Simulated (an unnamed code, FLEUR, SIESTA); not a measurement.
# Code comparison for AuBr (I4_1/amd, 8 atoms in the cell)

Self-consistent single point.

```
CELL_PARAMETERS angstrom
     -3.58466     3.58466     4.58394
      3.58466    -3.58466     4.58394
      3.58466     3.58466    -4.58394
ATOMIC_POSITIONS crystal
  Au 0.87500 0.62500 0.75000
  Au 0.37500 0.12500 0.25000
  Au 0.87500 0.12500 0.25000
  Au 0.87500 0.12500 0.75000
  Br 0.44733 0.94733 0.50000
  Br 0.69733 0.69733 0.00000
  Br 0.30267 0.30267 0.00000
  Br 0.05267 0.55267 0.50000
```

Shared settings, as the unnamed code writes them: kpoints.mp_grid.grid = 3 3 3; magnetization.spin_orbit = true; scf.occupations.method = fixed. Potentials and cutoffs stand in the table.

| code | model | pressure (GPa) | largest force (eV/Å) | gap on the mesh (eV) | cutoff |
|---|---|---|---|---|---|
| SIESTA | GGA PBEsol with spin-orbit coupling, numerical atomic orbitals TZP, PseudoDojo PBEsol fully relativistic norm-conserving potentials (rewritten from UPF to PSML) | – | 0.220 | 1.724 | grid 400 Ry |
| unnamed code | PBEsol with spin-orbit coupling, PAW files made with PBE | -1.59 | 0.251 | 1.611 | default |
| FLEUR | PBEsol, all-electron FLAPW (FLEUR), scalar-relativistic valence with spin-orbit coupling in second variation | – | – | 1.767 | Kmax 3.8 1/bohr |

A dash marks a value that a program does not give, or that is left out as unsure.

Gaps are read on the mesh.

The spread over the programs that give each value: largest force within 0.031 eV/Å; gap on the mesh within 0.156 eV.

SIESTA uses small atom-centred bases, whose incompleteness enters pressures, forces and empty levels differently from a plane-wave cutoff. FLEUR treats all electrons, but the usual bases taken here (sphere radii, linearisation, local orbitals, empty states) were not tested for convergence, so the values are no reference for the others.

The starting cell comes from a database of computed structures (which also holds hypothetical and non-ambient phases and stackings), without a prior relaxation at this level.

Keys are those of the unnamed code.
